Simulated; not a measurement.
**B interstitial in fcc Ag**

Calculation: PBE, PAW (plane waves to 420 eV). Set-up: 32-site cell; 6×6×6 shifted k-points; start: void with 4Ag nearest; energies good to tenths of an eV; the relaxation kept the symmetry of the starting site.

Neighbours after relaxation, in Å: of the B atom: Ag 2.06, Ag 2.06, Ag 2.06, Ag 2.06.

Formation energies E_f are those of the neutral cell. Chemical conditions: host crystal and elements as references (Δμ(B) = 0.00 eV; B taken from its element, since no compound that bounds it was computed at this level; only phases computed here count, gases as isolated molecules at 0 K). Reference phases: B: alpha boron.

The name describes the start; the neighbours show where the added atom ended.

```
charge         moment (μB)  point group  largest move off a lattice site (Å)  E_f, host crystal and elements as references (eV)
------  ------------------  -----------  -----------------------------------  -------------------------------------------------
0       not spin-polarised           Td                                 0.27                                               3.37
```

Point groups are those of the whole cell at tolerances of 0.03 and 0.1 Å ("near" where only the looser one holds); none is given for unsettled states.

Not the lowest form: the same atoms with B on the octahedral site (6Ag nearest) ended lower, with E_f = 2.27 eV at charge 0.
